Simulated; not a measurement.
# LaF3 (P6₃/mmc, No. 194, 8 atoms in the cell; start mp-8354; a measured phase of this formula has another space group): properties by level of theory

```
level (code)         lattice parameter a (Å)  c axis length (Å)
-------------------  -----------------------  -----------------
LDA                           4.076              7.208
PBE                      (withheld)         (withheld)
PBE-D3(BJ)                    4.174              7.347
PBE-D4                        4.176              7.348
```

Question: Fill in the missing entries.

Answer: 
- PBE, lattice parameter a (Å): 4.198
- PBE, c axis length (Å): 7.385

Caveats: the relaxation could not lower the start's symmetry, so the cell can be a saddle point above a distorted one (LDA, PBE, PBE-D3(BJ), PBE-D4). The program's density-functional and Hartree–Fock values are scalar-relativistic unless marked +SOC, with PAW data made under PBE.

Computed values are for the static lattice.

A start named mp-… is a Materials Project structure, which need not be a measured phase.
